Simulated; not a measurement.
Band offset of CdS/CdSe (001) on InP by the potential line-up, from a (001) superlattice of 6 double layers of CdS and 4 of CdSe (both in the zinc blende type), in-plane lattice that of InP; the cell holds Cd10S6Se4 (CdS and CdSe held in this type, which need not be the stable form). Offsets are the edge of CdSe less that of CdS.

Methods: PBE (plane waves to 420 eV, PAW); HSE06 (plane waves to 420 eV, PAW). Geometries and values that name no level are of the first. Scalar-relativistic, without spin–orbit coupling; PBE gaps are too small against experiment. Its k-point mesh 6×6×1, Fermi–Dirac width 0.01 eV. HSE06 ran on meshes of its own (5×5×4, 5×5×3); its edges and gaps are taken over the mesh and over extra points off it, mostly where PBE has its edges.

```tsv
quantity (eV)	CdS	CdSe
valence edge over the bulk's mean potential (HSE06)	0.261	0.073
conduction edge over the same (HSE06)	2.269	1.421
```

In the superlattice the mean electrostatic potential energy in CdSe lies +0.684 eV against that in CdS (PBE).

Work out the offsets.

Valence: 0.073 − (0.261) + (+0.684) = +0.50 eV. Conduction: 1.421 − (2.269) + (+0.684) = -0.16 eV.
